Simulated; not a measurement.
## Sb2Te3: pressure series

Take Sb2Te3 in the Bi2Te3 type structure (space group R-3m, No. 166; a = 4.286 Å, c = 30.930 Å (hexagonal axes)) as the base.

Cell and atoms are relaxed at each pressure.

Calculations: r2SCAN+rVV10, PAW, 500 eV (spin-orbit coupling left out).

Notes on the quantities. enthalpy: H = E + PV relative to the base's energy.

| case | lattice parameter a | band gap | enthalpy |
|---|---|---|---|
| base | 4.286 Å | 0.27 eV | – |
| pressure −1 GPa | 4.312 Å | 0.47 eV | -0.21 eV/atom |
| pressure 0.3 GPa | 4.279 Å | 0.23 eV | +0.06 eV/atom |
| pressure 0.7 GPa | 4.269 Å | 0.19 eV | +0.14 eV/atom |
| pressure 1.5 GPa | 4.250 Å | 0.10 eV | +0.30 eV/atom |
| pressure 3 GPa | 4.217 Å | zero | +0.59 eV/atom |
| pressure 5 GPa | 4.174 Å | zero | +0.96 eV/atom |
| pressure 7.5 GPa | ? | zero | +1.42 eV/atom |
| pressure 10 GPa | 4.064 Å | zero | +1.85 eV/atom |

Question: What belongs in the blanks?

Answer: 
- pressure 7.5 GPa, lattice parameter a: 4.124 Å

A case with no gap was solved on a k-mesh chosen for an insulator, which is coarse for it. With Sb and Te present, leaving out spin-orbit coupling can change the band edges. Load acts through the strain it causes; cell and atoms are relaxed under it. Stability against distortions was not tested. Competing high-pressure phases were not computed. The final runs are not spin-polarised. The zero or small gap of Sb2Te3 can change with the level of theory.
